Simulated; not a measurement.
The reference is CuI in the zinc blende structure (space group F-43m, No. 216; a = 5.9390 Å). Axes: x, y, z lie along the cube axes.

Calculations: Kohn–Sham DFT with the PBEsol functional, run with PAW and 420 eV plane waves, scalar-relativistic without spin-orbit coupling, earlier PAW set.

For the base:

- Band gap = 1.17 eV
- Valence-band top at Γ = 0.00, 0.00, 0.00 eV
- Shortest interatomic distance = 2.572 Å

One thing is altered: tensor shear ε_xz = −3.27 % (engineering shear γ = -0.0654), atoms relaxed at fixed cell.

**Question.** Predict the new band gap, largest internal atomic displacement, valence-band top at Γ, stress and shortest interatomic distance.

**Answer.** The band gap decreases by 0.087 eV, from 1.17 eV to 1.09 eV; the largest internal atomic displacement is 0.045 Å; the valence-band top at Γ (three highest levels, from the VBM) becomes 0.00, -0.08, -0.11 eV (base: 0.00, 0.00, 0.00 eV); the stress (xx, yy, zz, yz, xz, xy; compression positive) comes out as (-0.01, -0.01, -0.01, 0.00, 1.59, 0.00) GPa; the shortest interatomic distance decreases by 0.0022 Å to 2.569 Å.

With I present, leaving out spin-orbit coupling can change the band edges. The cells carry an imposed strain or load. No phonon test of stability was made. The final runs are not spin-polarised.
